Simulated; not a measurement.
**A computed series for MoSi2: response to strain**

The reference is MoSi2 (space group I4/mmm, No. 139; a = 3.217 Å, c = 7.873 Å). Axes: x, y, z lie along a, b, c of the conventional cell.

Strains are applied to the cell and any free atomic positions relax; under biaxial strain the out-of-plane vector relaxes too; under stress the whole cell relaxes.

All numbers come from PBE (PAW, spin-orbit coupling left out).

Notes on the quantities. energy relative to the base: free energy F; pressure: mean of the normal stresses, compression positive.

```json
[
 {"case": "base", "energy relative to the base": "0 meV/atom", "pressure": "0.0 GPa", "space group": "I4/mmm (No. 139)", "volume per atom": "13.58 Å³"},
 {"case": "biaxial strain −2.29 %, plane normal [001], relaxed out of plane", "energy relative to the base": "+22 meV/atom", "pressure": "7.9 GPa", "space group": "I4/mmm (No. 139)", "volume per atom": "13.08 Å³"},
 {"case": "biaxial strain +2.59 %, plane normal [001], relaxed out of plane", "energy relative to the base": "+25 meV/atom", "pressure": "-7.3 GPa", "space group": "I4/mmm (No. 139)", "volume per atom": "14.17 Å³"},
 {"case": "uniaxial strain ε_xx = −4.31 %", "energy relative to the base": "+33 meV/atom", "pressure": "9.7 GPa", "space group": "Immm (No. 71)", "volume per atom": "12.99 Å³"},
 {"case": "uniaxial strain ε_yy = −2.47 %", "energy relative to the base": "+11 meV/atom", "pressure": "5.2 GPa", "space group": "Immm (No. 71)", "volume per atom": "13.24 Å³"},
 {"case": "uniaxial stress, 8 GPa tension along z", "energy relative to the base": "+6.5 meV/atom", "pressure": "–", "space group": "I4/mmm (No. 139)", "volume per atom": "13.75 Å³"},
 {"case": "uniaxial stress, 1 GPa compression along x", "energy relative to the base": "+0.1 meV/atom", "pressure": "–", "space group": "Immm (No. 71)", "volume per atom": "13.56 Å³"},
 {"case": "tensor shear ε_xy = +0.68 %", "energy relative to the base": "+1.5 meV/atom", "pressure": "0.1 GPa", "space group": "Fmmm (No. 69)", "volume per atom": "13.58 Å³"},
 {"case": "tensor shear ε_yz = −0.32 %", "energy relative to the base": "+0.3 meV/atom", "pressure": "0.0 GPa", "space group": "C2/m (No. 12)", "volume per atom": "13.58 Å³"},
 {"case": "tensor shear ε_xz = +0.44 %", "energy relative to the base": "+0.6 meV/atom", "pressure": "0.0 GPa", "space group": "C2/m (No. 12)", "volume per atom": "13.58 Å³"}
]
```

Without a gap, meshes like the base's 20×20×20 leave anisotropic stresses uncertain by several tenths of a GPa, and small strain energies with them. Stability under load was not tested beyond the relaxation. The final runs are not spin-polarised.
